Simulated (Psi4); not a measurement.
Psi4 1.11, BP86/def2-svp: norbornadiene (C1=CC2C=CC1C2), 15 atoms. The geometry is a generated start, not checked to be a minimum at this level.

- task: energy
- method: bp86
- basis: def2-svp
- memory: 3 GB
- maxiter: 100
- keys of the molecule block: symmetry c1
- scf_type: df (default)
- guess: auto, which took SAD (default)
- scf_initial_accelerator: adiis (default)
- e_convergence: 1e-06 (default)
- d_convergence: 1e-06 (default)
- dft_radial_points: 75 (default)
- dft_spherical_points: 302 (default)
- basis functions: 138
- grid points: 313995

```xyz
15

C      1.2650    -0.4396     0.6742
C      0.8873     0.8100     0.8973
C     -0.2907     1.0943    -0.0239
C     -1.4138     0.1900     0.4627
C     -1.0346    -1.0589     0.2383
C      0.3456    -1.0023    -0.3995
C      0.1620     0.2722    -1.2442
H      2.0373    -1.0091     1.1555
H      1.2725     1.5183     1.6060
H     -0.5435     2.1401    -0.1746
H     -2.3098     0.5527     0.9297
H     -1.5437    -1.9732     0.4774
H      0.6835    -1.9055    -0.8984
H     -0.6061     0.1771    -2.0115
H      1.0891     0.6338    -1.6891
```

One run each on 2 threads. Values of diis_max_vecs tried: 3, 6, 10 (default), 20.

Question: Which value of diis_max_vecs needs the fewest SCF iterations, and what happens away from it?

Answer: Fewest SCF iterations, within one of each other: 6 with 10, 10 (default) with 9, 20 with 9. The count rises to 14 at 3. All converge to one solution.

```json
[
 {"diis_max_vecs": "3", "SCF iterations": "14", "end": "same solution"},
 {"diis_max_vecs": "6", "SCF iterations": "10", "end": "same solution"},
 {"diis_max_vecs": "10 (default)", "SCF iterations": "9", "end": "same solution"},
 {"diis_max_vecs": "20", "SCF iterations": "9", "end": "same solution"}
]
```
